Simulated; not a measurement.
Start from Na₂CO₃ (space group P6_3/mmc, No. 194; a = 5.2755 Å, c = 6.3551 Å; a cell from a computed database, its experimental status unchecked).

(Cell as relaxed with PBE.)

Levels (PAW): PBE (420 eV, no SOC); r2SCAN (500 eV, spin-orbit coupling left out).

Each level relaxes its own structure.

| base | PBE | r2SCAN |
|---|---|---|
| volume per atom | 12.76 Å³ | 12.04 Å³ |
| lattice parameter a | 5.276 Å | 5.216 Å |
| band gap | 3.18 eV | 3.98 eV |

Perturbation: a negative pressure, −1 GPa.

```csv
quantity,PBE,r2SCAN
lattice parameter a,5.298 Å,…
band gap,3.08 eV,…
```

### Question
What does r2SCAN give?

### Answer

- lattice parameter a, r2SCAN: 5.234 Å
- band gap, r2SCAN: 3.89 eV

PBE's lattice parameter a lies 0.064 Å above r2SCAN's (1.2 %); PBE's band gap lies 0.804 eV below r2SCAN's. Neither level is exact; r2SCAN is the comparison here, not a measurement.

Load acts through the strain it causes; cell and atoms are relaxed under it. Stability against distortions was not tested.
